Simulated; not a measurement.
Consider KCl in the rock salt structure (space group Fm-3m, No. 225).

```
KCl
1.0
    0.00000     3.19072     3.19072
    3.19072     0.00000     3.19072
    3.19072     3.19072     0.00000
K Cl
1 1
Cartesian
  0.00000   0.00000   0.00000
  3.19072   3.19072   3.19072
```

Cartesian axes are those of the cell as printed.

The values are results of Kohn–Sham DFT with the PBE functional, run with PAW and 420 eV plane waves, without spin-orbit coupling, not measurements.

For the base:

Band gap: 5.05 eV
Shortest interatomic distance: 3.191 Å
Valence-band top at Γ: 0.00, 0.00, 0.00 eV
Gap character: direct at Γ

Modification: a pure shear with ε_xy = ε_yx = 0.0057, atoms relaxed at fixed cell.

Task: Predict the new band gap, shortest interatomic distance, stress, valence-band top at Γ and gap character.

Result: The band gap decreases by 0.01 eV to 5.04 eV; the shortest interatomic distance remains 3.191 Å; the stress (xx, yy, zz, yz, xz, xy; compression positive) amounts to (0.00, 0.00, 0.00, 0.00, 0.00, -0.08) GPa; the valence-band top at Γ (three highest levels, from the VBM) becomes 0.00, -0.01, -0.02 eV (base: 0.00, 0.00, 0.00 eV); the gap character stays direct at Γ.

The cells carry an imposed strain or load. No phonon test of stability was made. Labels are those of the standard path for the cell's own space group.
